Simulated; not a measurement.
Strongest site found for Cl on several surfaces, against ½ Cl2(g).

Host crystals: 3C silicon carbide, with a band gap; rock-salt TiC, a metal or without a clear band gap; hexagonal WC, a metal or without a clear band gap (PBE, PBE, scalar-relativistic without spin-orbit coupling).

All values below come from PBE (plane waves to 420 eV, PAW).

Counted are starts at which the adsorbate stayed whole and on top. Thin slabs; no dispersion, zero-point or thermal terms; negative values mean binding. At 5 to 15 Å² an adsorbate, neighbouring Cl atoms stand only 2.5 to 2.9 Å apart, and their repulsion weakens the binding, so these rows don't compare directly with those at larger areas.

| surface, area an adsorbate | bonded to | E_ads (eV) | shortest bond to the host (Å) |
|---|---|---|---|
| fcc Ni, ferromagnetic (111), 11 Å² | 3 Ni | -0.81 | 2.30 |
| fcc Al (111), 14 Å² | 2 Al | [?] | 2.35 |
| fcc Ni, ferromagnetic (111), 5 Å² | Ni | 0.68 | 2.27 |
| hexagonal WC (0001) (W on top), 30 Å² | 3 W | [?] | 2.50 |
| 3C silicon carbide (110) (C + Si on top), 54 Å² | Si | [?] | 2.07 |
| fcc Ag (111), 15 Å² | 3 Ag | [?] | 2.53 |
| fcc Ni, ferromagnetic (111), 21 Å² | 3 Ni | -2.04 | 2.29 |
| rock-salt TiC (100) (C + Ti on top), 38 Å² | Ti | [?] | 2.30 |
| hcp Ti (0001), 15 Å² | 3 Ti | -3.33 | 2.46 |

**Question.** Complete the blanks.

**Answer.** 
- fcc Al (111), 14 Å², E_ads (eV): -1.53
- hexagonal WC (0001) (W on top), 30 Å², E_ads (eV): -2.83
- 3C silicon carbide (110) (C + Si on top), 54 Å², E_ads (eV): -1.83
- fcc Ag (111), 15 Å², E_ads (eV): -0.94
- rock-salt TiC (100) (C + Ti on top), 38 Å², E_ads (eV): -0.90
